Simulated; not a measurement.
**TiSi2: pressure 15 GPa**

The reference is TiSi₂ (space group Cmcm, No. 63; a = 3.546 Å, b = 13.565 Å, c = 3.580 Å).

The change: cell and atoms relaxed at a pressure of 15 GPa.

Method: plane-wave PAW DFT at the PBE level (unnamed code 420 eV), no spin-orbit coupling, earlier PAW set. Settings: 14×14×13 k-points, 0.05 eV Fermi–Dirac smearing.

Volume per atom: 13.02 Å³ (base 14.35 Å³)
Shortest interatomic distance: 2.368 Å (base 2.404 Å)
Enthalpy H = E + PV relative to the base's energy: +1.28 eV/atom
Band gap: zero (base zero)

Final structure:

```xyz
6
Lattice="1.7270 -6.4678 0.0000 1.7270 6.4678 0.0000 0.0000 0.0000 3.4976" Properties=species:S:1:pos:R:3 pbc="T T T"
Si     1.7270    -5.6694     2.6232
Si     1.7270     5.6694     0.8744
Si     1.7270     3.2264     2.6232
Si     1.7270    -3.2264     0.8744
Ti     1.7270    -1.3095     2.6232
Ti     1.7270     1.3095     0.8744
```

Load acts through the strain it causes; cell and atoms are relaxed under it. No phonon test of stability was made. Competing high-pressure phases were not computed. All final runs are without spin polarisation.
